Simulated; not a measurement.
Consider Cu$_{3}$Au in the Cu3Au type structure (space group Pm-3m, No. 221; relaxed with 0.1 eV smearing).

```xyz
4
Lattice="3.7346 0.0000 0.0000 0.0000 3.7346 0.0000 0.0000 0.0000 3.7346" Properties=species:S:1:pos:R:3 pbc="T T T"
Cu     0.0000     1.8673     1.8673
Cu     1.8673     1.8673     0.0000
Cu     1.8673     0.0000     1.8673
Au     0.0000     0.0000     0.0000
```

Cartesian axes are those of the cell as printed.

Level of theory: Kohn–Sham DFT with the r2SCAN functional, run with PAW and 500 eV plane waves, no SOC.

The change: an isotropic linear strain of −2.72 %; the atoms relax in the strained cell.

Problem. Predict the stress tensor and what it implies for the stiffness.

Solution. Stress of the strained cell less that of the base (GPa, compression positive):
```
   16.6     0.0     0.0
    0.0    16.6     0.0
    0.0     0.0    16.6
```

Then B = −ΔP/(ΔV/V₀) with ΔV/V₀ = -0.0794 gives secant stiffness values (nonlinear terms included at this strain): B ≈ 209 GPa.

As a check, the harmonic strain energy −½ V₀ Δσ:ε is 55 meV/atom; the computed energy rise is 49 meV/atom.

Whether these cells are dynamically stable was not tested. All final runs are without spin polarisation.
